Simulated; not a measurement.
The reference is TaC in the rock salt structure (space group Fm-3m, No. 225; a = 4.476 Å; relaxed with 0.1 eV smearing). Axes: x, y, z lie along the cube axes.

All numbers come from PBE, spin-orbit coupling left out, earlier PAW set.

For the base:

| Property | Result |
|---|---|
| Shortest interatomic distance | 223.8 pm |

The change: biaxial strain −4.02 %, plane normal [110], relaxed out of plane (Cartesian); in-plane vectors clamped, the third vector and the atoms free.

Problem. What does the calculation give for the in-plane stress and shortest interatomic distance after the change?

Solution. The mean in-plane stress (compression positive) is +31.3 GPa; the shortest interatomic distance decreases by 9.0 pm (223.8 pm → 214.8 pm).

No phonon test of stability was made. The final runs are not spin-polarised. An odd electron count without spin: TaC.
